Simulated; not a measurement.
## (Ti,Sn)O2: SnTiO₄

A 24-atom cell of (Ti,Sn)O2 started in the monoclinic (baddeleyite) structure, site fractions Ti 0.500, Sn 0.500, short-range order 0.00 among the nearest mixed sites of the first mixed sublattice (0 is random, a negative value favours unlike neighbours), space group P1 at the end, its cell sheared by up to 10° against the end member's.

Values marked by level come from PBE (plane waves to 420 eV, PAW); HSE06 (plane waves to 420 eV, PAW). Geometries and values that name no level are of the first. No spin–orbit coupling; the runs are not spin-polarised. Its k-point mesh 2×4×4, Fermi–Dirac width 0.01 eV. HSE06 ran on meshes of its own (2×3×3); its edges and gaps are taken over the mesh and over extra points off it, mostly where PBE has its edges.

```
Quantity                                                                                                                                                                                                                            Result
--------------------------------------------------------  --------------------------------------------------------------------------------------------------------------------------------------------------------------------------------
volume per atom                                                                                                                                                                                                                   11.43 Å³
O–Ti bonds (within 1.22 times the sum of covalent radii)                                                                                                                                      2.004 Å on average, from 1.841 to 2.271 (24)
O–Sn bonds (within 1.22 times the sum of covalent radii)                                                                                                                                      2.090 Å on average, from 2.034 to 2.174 (24)
check of the structure type                               not passed: over a tenth of the atoms count other neighbours than the ideal type within 1.2 times their shortest bond (scaled by covalent radii), so no mixing enthalpy is given
PBE gap over the mesh and listed points off it                                                                                                                                                                                     2.61 eV
HSE06 gap (2×3×3 mesh)                                                                                                                                                                                                             4.20 eV
```

```xyz
24
Lattice="10.1830 -0.0404 -0.8678 -0.0166 4.6930 0.0045 0.4835 0.0012 5.6984" Properties=species:S:1:pos:R:3 pbc="T T T"
Ti     1.5330     2.3702     3.6834
Ti     6.7233     2.3133     3.3572
Sn     4.0148     2.3215     1.5926
Ti     9.0323     2.2766     1.1377
Sn     4.2316     4.6792     4.4057
Sn     9.2621     4.6618     3.9758
Sn     1.3185    -0.0151     0.8562
Ti     6.4950    -0.0506     0.5494
O      0.8556     1.1013     4.9658
O      6.0079     1.1113     4.5539
O      4.8209     3.6551     0.2392
O      9.7296     3.5353    -0.1536
O      5.0657     3.3628     3.0762
O     10.0965     3.3504     2.6206
O      0.4865     1.3170     2.1860
O      5.7726     1.2093     1.7189
O      2.4977     3.5464     4.8456
O      7.5735     3.5855     4.4219
O      3.0086     1.0563     0.3470
O      8.0874     1.0556     0.0150
O      3.1621     1.2648     3.2087
O      8.2935     1.3282     2.7914
O      2.3011     3.3860     2.0723
O      7.4295     3.4243     1.5544
```
